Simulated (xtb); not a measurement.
xtb 6.7.1, GFN2-xTB: Os(Cp)2 triplet ([Os+2].c1cc[cH-]c1.c1cc[cH-]c1), charge 0, multiplicity 3, 21 atoms. The geometry is a generated start, not checked to be a minimum at this level.

| Item | Value |
|---|---|
| method | GFN2-xTB |
| --acc | 1 (default) |
| --etemp (K) | 300 (default) |
| detailed input (--input) | none: ANC optimiser, Lindh (1995) Hessian, microcycle=20, maxdispl=1.0, hlow=0.01 (default) |
| basis functions | 60 |
| valence electrons | 58 |

```xyz
21

Os    -0.0005     0.0012     0.0017
C      1.2930    -1.6308     0.8577
C     -0.0713    -2.0079     1.0150
C     -0.6968    -1.0532     1.8662
C      0.2807    -0.0855     2.2347
C      1.5105    -0.4421     1.6114
H      2.0568    -2.2189     0.3705
H     -0.5129    -2.9294     0.6636
H     -1.6944    -1.1292     2.2738
H      0.1494     0.6948     2.9701
H      2.4681     0.0232     1.7936
C     -1.6141     0.6783    -1.4183
C     -0.5922     0.0329    -2.1704
C      0.6076     0.7847    -2.0188
C      0.3272     1.8953    -1.1731
C     -1.0460     1.8295    -0.8015
H     -2.6630     0.4214    -1.4294
H     -0.7353    -0.7963    -2.8478
H      1.5263     0.6229    -2.5635
H      0.9985     2.7166    -0.9692
H     -1.5916     2.5927    -0.2661
```

Charge 0 and multiplicity 3 are set for this test and not shown to be the ground state. GFN-xTB has no spin term: --uhf 2 sets the occupations alone.

The structure is relaxed from this start with --opt LEVEL for the levels crude, sloppy, loose, lax, normal, tight, vtight, extreme, once each. Up to the end of the extreme run atoms move by at most 0.15 Å along an axis.

Task: What is the loosest level that ends within 5 meV of the extreme run, and how many cycles does it take?

Result: sloppy: 11 cycles against 16, ending 0.12 meV above.

```json
[
 {"level": "crude", "cycles": "9", "energy above the extreme run (meV)": "8.3", "gradient norm (eV/Å)": "0.49"},
 {"level": "sloppy", "cycles": "11", "energy above the extreme run (meV)": "0.12", "gradient norm (eV/Å)": "0.053"},
 {"level": "loose", "cycles": "11", "energy above the extreme run (meV)": "0.12", "gradient norm (eV/Å)": "0.053"},
 {"level": "lax", "cycles": "12", "energy above the extreme run (meV)": "0.015", "gradient norm (eV/Å)": "0.022"},
 {"level": "normal", "cycles": "12", "energy above the extreme run (meV)": "0.015", "gradient norm (eV/Å)": "0.022"},
 {"level": "tight", "cycles": "13", "energy above the extreme run (meV)": "under 0.01", "gradient norm (eV/Å)": "0.0046"},
 {"level": "vtight", "cycles": "16", "energy above the extreme run (meV)": "under 0.01", "gradient norm (eV/Å)": "0.0023"},
 {"level": "extreme", "cycles": "16", "energy above the extreme run (meV)": "—", "gradient norm (eV/Å)": "0.0023"}
]
```
